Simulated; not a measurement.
Take MgTe in the zinc blende structure (space group F-43m, No. 216; a = 6.439 Å) as the base. Axes: x, y, z lie along the cube axes.

All numbers come from PBEsol, no SOC.

Strains are applied to the cell and any free atomic positions relax.

One change was made to it. Results:

The largest internal atomic displacement amounts to 0.011 Å; the band gap decreases by 0.06 eV (2.35 eV → 2.29 eV); the energy increases by 0.5 meV/atom; the valence-band top at Γ (three highest levels, from the VBM) changes from 0.00, 0.00, 0.00 eV to 0.00, -0.06, -0.11 eV.

Name the change that was made.
A) tensor shear ε_xy = +0.86 %
B) tensor shear ε_xy = +1.43 %
C) tensor shear ε_xy = +1.71 %
D) tensor shear ε_xy = +2.00 %

A, tensor shear ε_xy = +0.86 %. For comparison, the band gap in the other runs: tensor shear ε_xy = +1.71 % gives 2.22 eV; tensor shear ε_xy = +2.00 % gives 2.20 eV; tensor shear ε_xy = +1.43 % gives 2.25 eV.

With Te present, leaving out spin-orbit coupling can change the band edges. No phonon test of stability was made.
